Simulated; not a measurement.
**(CdTe)5/(HgTe)1 zinc blende (001) superlattice on CdTe**

A (001) superlattice of 5 double layers of CdTe and 1 of HgTe (both in the zinc blende type), in-plane lattice that of CdTe; the cell holds Cd5Te6Hg1.

Computed with PBE (plane waves to 420 eV, PAW). Scalar-relativistic, without spin–orbit coupling; with elements this heavy it can move edges by tenths of an eV. Its k-point mesh 7×7×2, Fermi–Dirac width 0.01 eV.

The period is 19.88 Å and the in-plane lattice vector is 4.680 Å. The PBE gap of the superlattice over the mesh and listed points off it is 0.30 eV.

```yaml
crystal:
  lattice:
    - [4.67978, 0.00000, 0.00000]
    - [0.00000, 4.67978, 0.00000]
    - [0.00000, 0.00000, 19.88286]
  atoms:
    - { symbol: Cd, position: [0.00000, 0.00000, 0.00000] }
    - { symbol: Te, position: [0.50000, 0.00000, 0.08319] }
    - { symbol: Cd, position: [0.50000, 0.50000, 0.16638] }
    - { symbol: Te, position: [0.00000, 0.50000, 0.24957] }
    - { symbol: Cd, position: [0.00000, 0.00000, 0.33276] }
    - { symbol: Te, position: [0.50000, 0.00000, 0.41595] }
    - { symbol: Cd, position: [0.50000, 0.50000, 0.49915] }
    - { symbol: Te, position: [0.00000, 0.50000, 0.58234] }
    - { symbol: Cd, position: [0.00000, 0.00000, 0.66553] }
    - { symbol: Te, position: [0.50000, 0.00000, 0.74872] }
    - { symbol: Hg, position: [0.50000, 0.50000, 0.83276] }
    - { symbol: Te, position: [0.00000, 0.50000, 0.91681] }
```
